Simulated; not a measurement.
Terminations of the (100) surface of fcc Cu, measured from the surface 'clean 1x1'. Atoms come from or go to: Al: fcc Al, Au: fcc Au, Cr: bcc Cr, antiferromagnetic, Cu: fcc Cu, Fe: bcc Fe, ferromagnetic, Ga: alpha gallium, Mg: hcp Mg, Rh: fcc Rh, Ru: hcp Ru, Si: silicon, Sn: beta tin. ΔE is the energy of forming the row's surface from that one (negative: more stable at these reservoirs); the vacuum level's shift is aligned on the shared bottom. No zero-point or thermal terms. These are constructed structures in small cells; real faces may alloy, dewet or reconstruct in larger ones, and not all known structures of the face are among them. Slabs of six planes (about 9 Å), not counting added layers or adatoms, Fermi-Dirac smearing of 0.1 eV. Bottom of the slabs: a bare face, its two planes held. Relaxed from the named starts with such symmetry as they have, on meshes of like density; energies extrapolated to zero smearing; no spin-orbit coupling, no U. Spin-polarised runs, if any, are marked in brackets, and their order is one that fits the cell; the others ran without spin. The Cr layer lost its starting moment on every site; antiferromagnetic order within the layer doesn't fit its 1x1 cell, wasn't tried and may lie lower. A dash marks a value that is undefined for that row (no clear gap, or no work function of a gapped slab) or was not read reliably on its mesh.

These are PBE (plane waves to 420 eV, PAW) values and carry that method's errors.

```
surface                                                                         atoms added per 1x1  ΔE per 1x1 (eV)  shift of the vacuum level (eV)  work function (eV)
------------------------------------------------------------------------------  -------------------  ---------------  ------------------------------  ------------------
a layer of Au in place of the third plane                                              +1 Au, -1 Cu                …                           -0.04                4.44
a layer of Al in place of the second plane                                             +1 Al, -1 Cu            -0.27                            0.06                4.63
a layer of Ru in place of the second plane                                             -1 Cu, +1 Ru                …                            0.12                4.69
p(2x2), one Cu adatom                                                                      +0.25 Cu             0.16                           -0.46                4.07
a layer of Si in place of the third plane                                              -1 Cu, +1 Si             0.30                            0.09                4.52
p(2x2) layer of Sn, one a cell, on the site that continues the host's stacking             +0.25 Sn            -0.12                           -0.23                4.27
a layer of Fe in place of the second plane [spin, 2.8 μB a cell]                       -1 Cu, +1 Fe             0.35                           -0.19                4.36
a pseudomorphic layer of Fe in the host's stacking [spin, 2.9 μB a cell]                      +1 Fe                …                           -0.01                4.51
c(2x2) layer of Ga, one a cell, on the site that continues the host's stacking              +0.5 Ga            -0.16                           -0.35                4.16
a layer of Rh in place of the third plane                                              -1 Cu, +1 Rh             0.27                           -0.03                4.45
a layer of Cr in place of the third plane [spin start, ended non-magnetic]             +1 Cr, -1 Cu             0.75                           -0.26                4.38
a pseudomorphic layer of Mg in the host's stacking                                            +1 Mg             0.12                           -0.51                4.05
```

Question: Fill in the missing entries.

Answer: 
- a layer of Au in place of the third plane, ΔE per 1x1 (eV): 0.29
- a layer of Ru in place of the second plane, ΔE per 1x1 (eV): 0.76
- a pseudomorphic layer of Fe in the host's stacking [spin, 2.9 μB a cell], ΔE per 1x1 (eV): 0.65
